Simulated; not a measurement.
## PbF4 (I4/mmm, No. 139)

Method: PBEsol (PAW).

Numerical settings: plane-wave cutoff 520 eV, 12×12×12 k mesh, Fermi–Dirac smearing 0.01 eV, scalar-relativistic PAW data made under PBE.

Cell: relaxed at this level.

```
Property                                      Result
-------------------------------------------  -------
band gap                                     2.10 eV
smallest direct gap on the k points sampled  2.34 eV
lattice parameter a                          4.317 Å
c axis length                                8.336 Å
```

Note: the volume lies 7 % above that of the published cell.

Spin–orbit coupling is not included; with these elements it can move the gap by several tenths of an eV or more.

Computed values are for the static lattice.

Cost on a shared machine: roughly 40 core-seconds.
